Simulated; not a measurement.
**The (001) surface of tetragonal CuAl2 in its 1x1 cell (cut with top plane 4 Al, bottom plane 2 Cu), outermost plane spacing 1.22 Å in the ideal cut**

Method: PBE (plane waves to 420 eV, PAW).

Slab: 30 atoms, Al20Cu10, 11.0 Å thick at the start; k 6x6x1, smearing 0.1 eV, dipole-corrected; all atoms relaxed; symmetry of the start imposed; no spin, no spin-orbit, no U.

```
Property                                                Value
-----------------------------  ------------------------------
work function of the top face                         3.99 eV
energy released by relaxation                         0.32 eV
cost                           around 12 core-minutes (rough)
```
